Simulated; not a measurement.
SnF₄ (I4/mmm, No. 139): properties by level of theory

| level (code) | lattice constant a (Å) | c axis length (Å) |
|---|---|---|
| LDA | 4.042 | [?] |
| PBEsol | 4.105 | 8.180 |
| PBE-D3(BJ) | [?] | [?] |
| r²SCAN-D4 | [?] | 7.773 |
| r²SCAN+rVV10 | [?] | [?] |

**Question.** Some entries are withheld; supply them.

**Answer.** 
- LDA, c axis length (Å): 7.569
- PBE-D3(BJ), lattice constant a (Å): 4.139
- PBE-D3(BJ), c axis length (Å): 8.167
- r²SCAN-D4, lattice constant a (Å): 4.070
- r²SCAN+rVV10, lattice constant a (Å): 4.062
- r²SCAN+rVV10, c axis length (Å): 7.671

The program's density-functional and Hartree–Fock values are scalar-relativistic unless marked +SOC, with PAW data made under PBE.

The computed numbers hold no vibrational or temperature effects.
